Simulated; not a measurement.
Consider this model of amorphous IGZO (In10Ga10Zn10O40).

```xyz
70
Lattice="9.8353 0.0000 0.0000 0.0000 9.8353 0.0000 0.0000 0.0000 9.8353" Properties=species:S:1:pos:R:3 pbc="T T T"
In     5.8519     8.9416     5.6409
In     7.8623     7.2014     7.0920
In     6.8158     4.0139     1.8522
In     8.7657     1.2817     6.6482
In     3.8106     4.5143     5.9734
In     2.9199     7.1964     4.2318
In     1.6329     2.8786     7.9258
In     8.6817     4.3798     8.9704
In     0.5050     5.2322     2.4443
In     1.7474     9.1582     6.7617
Ga     4.4942     1.7724     3.7232
Ga     4.1208     7.3622     7.6813
Ga     0.6782     8.9175     2.3230
Ga     0.4980     5.4434     6.0912
Ga     1.7656     2.3491     4.6379
Ga     6.4850     0.7486     0.5340
Ga     7.3226     3.9779     5.4873
Ga     6.4288     6.6326     3.6870
Ga     5.4967     3.4095     8.3636
Ga     7.9447     7.4714     0.8613
Zn     0.5366     7.0394     8.8072
Zn     4.2218     0.5978     8.6530
Zn     9.5259     0.3103     9.4627
Zn     3.7618     8.2473     1.0529
Zn     9.5029     2.2514     2.0371
Zn     2.7617     5.2590     9.4427
Zn     7.6742     0.9043     3.6058
Zn     3.5433     4.1945     2.4681
Zn     9.5243     7.9347     4.6746
Zn     2.5627     1.3941     1.2146
O      5.8181     3.9173     6.5766
O      7.6483     9.4153     6.8253
O      3.6774     5.2625     4.0080
O      8.3812     6.5917     9.0704
O      7.4547     1.8127     1.7972
O      0.6148     3.1793     3.4459
O      3.6181     7.0028     9.4041
O      9.1572     9.4902     3.5135
O      7.5909     7.4491     4.9058
O      0.8888     5.0222     8.5385
O      0.6344     0.6964     1.2982
O      2.3508     8.0414     2.2860
O      5.8126     7.2410     7.0372
O      6.6309     4.2549     9.5466
O      8.0412     2.3306     5.0589
O      9.3566     2.2329     8.4864
O      3.8996     9.2198     7.1486
O      8.5312     4.8740     6.6557
O      1.5940     3.9434     6.0703
O      5.8462     0.6640     4.2445
O      0.6321     6.1358     4.3021
O      3.6981     3.9984     8.1916
O      4.9973     2.9916     2.3328
O      3.5939     2.4897     5.2279
O      4.7593     0.0005     0.7208
O      6.6826     6.5207     1.8275
O      8.9250     4.1321     1.3066
O      7.7922     9.2584     0.2458
O      5.9217     1.6204     8.7394
O      2.1656     4.6511     1.3132
O      6.8722     4.7934     3.8852
O      3.0223     6.4973     6.4526
O      2.6256     1.5787     9.1822
O      1.6442     8.7402     4.7866
O      9.6785     7.2972     1.5908
O      1.0669     1.3362     6.2344
O      4.9852     7.7475     4.0822
O      2.7856     1.3725     3.0741
O      0.9873     8.9103     8.6797
O      0.1416     7.2113     6.7113
```

Calculation: PBE, scalar-relativistic without spin-orbit coupling (plane waves to 420 eV, PAW).

The cell was made by melting and quenching with the CHGNet potential and then relaxed with DFT. O atoms were pushed apart under 1.9 Å during the dynamics, to hinder bonds among them. The hot cell started wider than the set density and was brought back towards it in steps. It is the lowest in DFT energy of 2 quenches. It is a model cell: composition and starting density were chosen by hand, and all elements were melted together. No dispersion term was used. A short ab initio anneal came between quench and relaxation. Its density started from a set value of 5.48 and ended at 5.48 g/cm³. The quench (nominally 170 K/ps over its main leg) was far faster than any real one, so the model tends to hold more defects than a real film. A cell of this size samples the disorder only roughly. The volume was held where the preparation left it, at a PBE pressure of 0.0 GPa. Stress components on the final sampling reach 0.9 GPa.

Neighbours within In-In 3.12 Å, In-Ga 2.90 Å, In-Zn 2.90 Å, In-O 2.70 Å, Ga-Ga 2.68 Å, Ga-Zn 2.68 Å, Ga-O 2.30 Å, Zn-Zn 2.68 Å, Zn-O 2.36 Å, O-O 1.58 Å count as bonded. Two cations that share two anions don't count as bonded, nor two that share one unless they lie closer than In-In 3.04 Å, In-Ga 2.82 Å, In-Zn 2.82 Å, Ga-Ga 2.61 Å, Ga-Zn 2.61 Å, Zn-Zn 2.61 Å.

Give the coordination numbers, mean bond lengths and angles.


```yaml
Mean coordination of In by anions: 5.60 (1 with 4, 2 with 5, 7 with 6)
Mean coordination of Ga by anions: 4.10 (9 with 4, 1 with 5)
Mean coordination of Zn by anions: 3.80 (3 with 3, 6 with 4, 1 with 5)
Mean coordination of O: 3.38 (26 with 3, 13 with 4, 1 with 5)
Mean In-O bond: 2.216 Å (spread 0.128 Å, 56 counted)
Mean Ga-O bond: 1.902 Å (spread 0.065 Å, 41 counted)
Mean Zn-O bond: 1.996 Å (spread 0.089 Å, 38 counted)
Bond angle at In: mean 104.7°, spread 29.2°
Bond angle at Ga: mean 108.7°, spread 16.2°
Bond angle at Zn: mean 109.7°, spread 20.5°
Bond angle at O: mean 112.2°, spread 16.6°
```

List the pairs of like atoms that count as bonded by the rules above.

There are none by these rules.
